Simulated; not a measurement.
For ZrO₂ (P4₂/nmc, No. 137; high-temperature phase), PBEsol (PAW) gives:

```
Property                               Result
-----------------------------  --------------
lattice constant a                    3.584 Å
c axis length                         5.178 Å
band gap at the measured cell         3.94 eV
enthalpy of formation          -3.496 eV/atom
```

Q: What does HSE06 (PAW) give for the same quantities?

A: 
- lattice constant a: 3.588 Å (increases by 0.1 %)
- lattice parameter c: 5.201 Å (rises by 0.4 %)
- band gap at the measured cell: 5.67 eV (grows by 1.73 eV)
- formation enthalpy: -3.567 eV/atom (moves by -0.071 eV/atom)

Changes are worked out from the printed values.

Unless a cell is named, each level is at its own relaxed cell (PBEsol 11.09, HSE06 11.16 Å³/atom).

Spin–orbit coupling is included only where a level's name says +SOC; with heavier elements it mostly lowers gaps and can invert bands. Density-functional gaps are differences of (generalised) Kohn–Sham levels.

Caveats: hybrids on metals are sensitive to the k mesh and can open a false gap (HSE06). The program's density-functional and Hartree–Fock values are scalar-relativistic unless marked +SOC, with PAW data made under PBE.
